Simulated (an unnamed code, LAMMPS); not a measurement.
**Ge well of 8 atomic layers along [001] in random Si0.2Ge0.8, interfaces one step of a layer**

Cell 17.11 × 17.11 × 45.85 Å, Si82Ge494, 576 atoms. Prepared with Tersoff's 1989 multicomponent potential (SiCGe.tersoff) (LAMMPS): minimisation of the atoms' positions in this fixed cell, which the potential finds stretched (pressure -3.3 GPa).

That structure was relaxed on with PBE, support functions at accuracy medium on the grid of 370 eV run with the unnamed code. Basis: localised support functions (accuracy medium) on a full density matrix. k-points: zone centre alone; occupations: Fermi-Dirac, 0.010 eV; spin polarisation not allowed. No spin-orbit coupling.

Task: What does DFT change in the classical structure?

Result: The energy falls by 0.4 meV an atom over 2 steps; atoms move by 0.017 Å root mean square, 0.04 Å at most. The cell stayed fixed, and the steps stop short of the DFT minimum: forces of some 0.03 eV/Å remain on some atoms.
```json
[
 {"quantity": "4-fold atoms (%)", "classical minimum": "100.0", "after DFT steps": "100.0"},
 {"quantity": "spread of bond angles (°)", "classical minimum": "0.7", "after DFT steps": "0.9"}
]
```
